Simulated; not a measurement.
**A computed series for ZnGeP2: pressure series**

Take ZnGeP$_{2}$ in the chalcopyrite structure (space group I-42d, No. 122) as the base.

```yaml
crystal:
  lattice:
    - [-2.68698, 2.68698, 5.31275]
    - [2.68698, -2.68698, 5.31275]
    - [2.68698, 2.68698, -5.31275]
  atoms:
    - { symbol: Zn, position: [0.00000, 0.00000, 0.00000] }
    - { symbol: Zn, position: [0.75000, 0.25000, 0.50000] }
    - { symbol: Ge, position: [0.50000, 0.50000, 0.00000] }
    - { symbol: Ge, position: [0.25000, 0.75000, 0.50000] }
    - { symbol: P, position: [0.87500, 0.87461, 0.49961] }
    - { symbol: P, position: [0.12539, 0.62500, 0.00039] }
    - { symbol: P, position: [0.37500, 0.37539, 0.50039] }
    - { symbol: P, position: [0.62461, 0.12500, 0.99961] }
```

Cell and atoms are relaxed at each pressure.

Level of theory: DFT with LDA, PAW potentials and a 420 eV plane-wave cutoff, spin-orbit coupling left out.

| pressure (GPa) | volume per atom (Å³/atom) |
|---|---|
| -2 | 19.636 |
| -1 | 19.398 |
| 0 | 19.179 |
| 0.9 | 18.988 |
| 2.1 | 18.751 |
| 4.5 | 18.322 |
| 15 | ? |
| 22.5 | 16.146 |
| 30 | 15.535 |

Question: Fit the third-order Birch–Murnaghan form P(V) = (3B₀/2)[(V₀/V)^(7/3) − (V₀/V)^(5/3)]·[1 + (3/4)(B₀′ − 4)((V₀/V)^(2/3) − 1)] (squares taken in P) to the rows shown and predict the withheld row.

Answer: Least squares on the printed values gives V₀ = 19.177 Å³/atom, B₀ = 89.3 GPa, B₀′ = 4.4; this predicts 16.892 Å³/atom, and the run gives 16.894 Å³/atom, 0.002 higher.

Load acts through the strain it causes; cell and atoms are relaxed under it. No phonon test of stability was made. No other phases were tried under pressure.
